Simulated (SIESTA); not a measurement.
A self-consistent single point of CrCuO2 (R-3m, 4 atoms in the cell) with SIESTA.

Method of the run: SIESTA 5.4.2 with GGA RPBE+U, numerical atomic orbitals TZP, PseudoDojo PBE standard norm-conserving potentials (rewritten from UPF to PSML).

```xyz
4
Lattice="1.4894 0.8599 5.6161 -1.4894 0.8599 5.6161 0.0000 -1.7198 5.6161" Properties=species:S:1:pos:R:3 pbc="T T T"
Cu     0.0000     0.0000     0.0000
Cr     0.0000     0.0000     8.4241
O      0.0000     0.0000     1.7960
O      0.0000     0.0000    15.0522
```
Moments meant for the start (each program seeds them in its own way; μB, in the order of the atoms Cu Cr O O): 0.0 3.0 0.0 0.0.

Reference input (self-consistent single point, DFT, LDA PW92+U, numerical atomic orbitals TZP, PseudoDojo LDA standard norm-conserving potentials (rewritten from UPF to PSML)): XC.functional = LDA; XC.authors = PW92; potentials = PseudoDojo LDA standard; PAO.BasisSize = TZP; PAO.EnergyShift = 0.01 Ry; MeshCutoff = 300 Ry; kgrid.MonkhorstPack = 6 6 6; OccupationFunction = FD; ElectronicTemperature = 1160.45 K; Spin = polarized; DM.InitSpin = [1 +0.00, 2 +3.00, 3 +0.00, 4 +0.00]; DFTU.ProjectorGenerationMethod = 2. This run's input differs from it in these lines:

```diff
@@ -1,2 +1,2 @@
-# files in the folder: Cu.psml Cr.psml O.psml (PseudoDojo LDA standard)
+# files in the folder: Cu.psml Cr.psml O.psml (PseudoDojo PBE standard)
 SystemName  CrCuO2
@@ -25,4 +25,4 @@
 
-XC.functional                LDA
-XC.authors                   PW92
+XC.functional                GGA
+XC.authors                   RPBE
 PAO.BasisSize                TZP
```

The program printed (abridged):

```
        iscf     Eharris(eV)        E_KS(eV)     FreeEng(eV)     dDmax    Ef(eV) dHmax(eV)
   scf:    1    -8063.075974    -8343.580760    -8343.765435  1.313372  2.710386 83.958745
     spin moment: {S} , |S| = {        0.0        0.0    3.50322 }     3.50322
   scf:    2    -8257.151803    -8414.611199    -8414.666254  0.611781  1.043901 50.760008
     spin moment: {S} , |S| = {        0.0        0.0    1.13024 }     1.13024
   scf:    3    -8497.652059    -8473.613406    -8473.621453  0.233992 -0.142246 14.831289
     spin moment: {S} , |S| = {        0.0        0.0    2.99136 }     2.99136
   [... lines left out ...]
     spin moment: {S} , |S| = {        0.0        0.0    3.00004 }     3.00004
hubbard_term: recalculating local occupations   27
hubbard_term: maximum change in local occup.    0.000873
   scf:   37    -8481.329454    -8481.329454    -8481.329603  0.000163 -2.320796  0.000811
     spin moment: {S} , |S| = {        0.0        0.0    3.00004 }     3.00004
hubbard_term: recalculating local occupations   28
hubbard_term: maximum change in local occup.    0.000868
   scf:   38    -8481.329441    -8481.329441    -8481.329590  0.000006 -2.320887  0.000670
     spin moment: {S} , |S| = {        0.0        0.0    3.00004 }     3.00004
SCF Convergence by DM+H criterion
max |DM_out - DM_in|         :     0.0000057834
max |H_out - H_in|      (eV) :     0.0006697232
DFT+U population converged by dTol_pop criteria:
max |pop(DFT+U)_i - pop(DFT+U)_j|:     0.0008680952
SCF cycle converged after 38 iterations

Using DM_out to compute the final energy and forces
hubbard_term: recalculating local occupations   29
hubbard_term: maximum change in local occup.    0.000868
hubbard_term: recalculating Hamiltonian and forces

siesta: E_KS(eV) =            -8481.3289

siesta: E_KS - E_eggbox =     -8481.3289

siesta: Atomic forces (eV/Ang):
     1    0.000000   -0.000000    0.000000
     2    0.000000    0.000000   -0.000000
     3   -0.000000    0.000004    0.792988
     4   -0.000000   -0.000004   -0.792988
   Tot    0.000000    0.000000    0.000000
   Max    0.792988
   [... lines left out ...]
siesta: FreeEng =     -8481.329040
siesta: Cell volume =         43.156914 Ang**3
siesta:         149.39928073        279.48315393  kBar
   [... lines left out ...]
             -0.210   0.367   0.396   0.367   0.003   0.006   0.004   0.006

              0.003

mulliken: Qtot =       21.000

Mulliken Atomic Populations:
Atom #   charge [q] valence [e]      Sz [e]  Species
     1     0.243234   18.756766   -0.031681  Cu
     2     0.746345   13.253655    3.197607  Cr
     3    -0.494790    6.494790   -0.082944  O
     4    -0.494790    6.494790   -0.082944  O
 Total     0.000000                3.000037
```

The run converged in 38 iterations. Against the reference run the pressure goes from -4.56 to 14.94 GPa, the largest force goes from 0.716 to 0.793 eV/Å, the gap on the mesh goes from 1.410 to 1.446 eV and the size of the net moment stays at 0.75 μB/atom. The full log also holds: “xc_check: WARNING: Pseudopotential generated with GGA PBE functional”.

The starting cell was generated: these elements placed on a structure prototype, without a prior relaxation; it need not be a known phase or ordering of this composition. Its lattice was rescaled by a random factor within 2.5 % of one. With one magnetic atom in the cell only a parallel order is possible. With U or open f shells several self-consistent states can exist. Values carry the incompleteness of an atom-centred basis. With a pressure of about 15 GPa the cell is away from its equilibrium volume at this level.

Cost on one core of a shared machine: roughly 6 min.
